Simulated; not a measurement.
Worked example: relaxation of the atoms of BaSnO3 (cubic perovskite, Pm-3m, 5 atoms in the cell; the displaced Ba atom lowers the start to P4mm).

Method of the run: PBEsol, default PAW files made with PBE (plane waves).

The change in words: one atom moved by 0.15 angstrom; relax: default → atoms; relax.f_tol: default → 0.02 eV/Å. Reference geometry:
```yaml
crystal:
  lattice:
    - [4.10764, 0.00000, 0.00000]
    - [0.00000, 4.10764, 0.00000]
    - [0.00000, 0.00000, 4.10764]
  atoms:
    - { symbol: Ba, position: [0.00000, 0.00000, 0.00000] }
    - { symbol: Sn, position: [0.50000, 0.50000, 0.50000] }
    - { symbol: O, position: [0.50000, 0.00000, 0.50000] }
    - { symbol: O, position: [0.00000, 0.50000, 0.50000] }
    - { symbol: O, position: [0.50000, 0.50000, 0.00000] }
```

Reference input (self-consistent single point, DFT, PBEsol, plane waves, default PAW files made with PBE): basis.ecutwfc = 420 eV; kpoints.mp_grid.grid = 6 6 6; hamiltonian.xc = pbesol; hamiltonian.pseudopotentials = {kind: paw} (the program's default PAW files); scf.occupations.method = fermi_dirac; scf.occupations.width = 0.02 eV. This run's input differs from it in these lines:

```diff
@@ -7,3 +7,3 @@
   atoms:
-    - { symbol: Ba, position: [0.00000000, 0.00000000, 0.00000000] }
+    - { symbol: Ba, position: [0.00000000, 0.00000000, 0.03651700] }
     - { symbol: Sn, position: [0.50000000, 0.50000000, 0.50000000] }
@@ -25,2 +25,4 @@
     width: 0.02
+relax:
+  f_tol: 0.02
 output:
```

The program printed (abridged):

```
   [... SCF lines of the steps left out ...]
relax step   1: F+E_penalty+E_count = -13498.67271982 eV  Δ(F+E_penalty+E_count) = +0.000e0 eV  max|allowed force component| = 6.769e-1 eV/Å  Δτ_max = 0.0000 Å  (6 SCF iters, dr2 threshold 1.00e-5 eV, accepted)
relax step   2: F+E_penalty+E_count = -13498.69084169 eV  Δ(F+E_penalty+E_count) = -1.812e-2 eV  max|allowed force component| = 4.913e-1 eV/Å  Δτ_max = 0.1948 Å  (6 SCF iters, dr2 threshold 2.86e-5 eV, accepted)
relax step   3: F+E_penalty+E_count = -13498.72205002 eV  Δ(F+E_penalty+E_count) = -3.121e-2 eV  max|allowed force component| = 4.605e-2 eV/Å  Δτ_max = 0.0859 Å  (6 SCF iters, dr2 threshold 1.51e-5 eV, accepted)
relax step   4: F+E_penalty+E_count = -13498.72288788 eV  Δ(F+E_penalty+E_count) = -8.379e-4 eV  max|allowed force component| = 1.618e-3 eV/Å  Δτ_max = 0.0107 Å  (6 SCF iters, accepted)
the relaxation is at rest under the 8 symmetry operations that the run kept from its start: a minimum is not shown …
Free energy (F): -13498.722888 eV
Internal energy: -13498.722888 eV  (E = F + TS)
E sigma→0 (E₀):  -13498.722888 eV
Fermi energy:    10.710186 eV
--- Forces (eV/Å), atoms counted from 1 ---
  atom   1  Ba    -0.00000000     0.00000000    -0.00162558
  atom   2  Sn     0.00000000     0.00000000     0.00092400
  atom   3  O     -0.00000000     0.00000000     0.00088552
  atom   4  O      0.00000000     0.00000000     0.00088552
  atom   5  O     -0.00000000     0.00000000    -0.00110724
--- Stress (GPa, compression-positive) ---
        1.598958       0.000000      -0.000000
   [... lines left out ...]
    - { symbol: Ba, position: [2.1098939414706646e-33, 0.0, 0.007398186260657197] }
    - { symbol: Sn, position: [0.49999999999999994, 0.49999999999999994, 0.5073146868354221] }
    - { symbol: O, position: [0.49999999999999994, 0.0, 0.5072456533966219] }
    - { symbol: O, position: [-1.2190498328497172e-33, 0.49999999999999994, 0.5072456533966219] }
    - { symbol: O, position: [0.49999999999999994, 0.49999999999999994, 0.007312820110676858] }
```

The run converged.  The full log also holds: “iter 5 did not close the SCF: its close was put off for the readings that it lacked (scf_convergence_deferred on its scf_iter line)”.

Summary of the result:
Free energy E − TS (on the zero of these files): -13498.7229 eV
Top of the valence band (on the code's own zero): 10.20 eV
Gap on the k-point mesh: 0.99 eV
Pressure: 1.60 GPa
Largest force (vector length): 0.002 eV/Å
Relaxation steps: 4

The starting cell has typed, rounded lattice constants, without a prior relaxation at this level. Its lattice was rescaled by up to half a per cent. For this run, on top of that: one atom moved by 0.15 angstrom. The relaxation keeps the symmetry of its start, so its end need not be a minimum. The program's pressure includes its estimate of the finite-basis (Pulay) stress. Without the estimate this run gives 0.95 GPa.

Keys are those of the program.
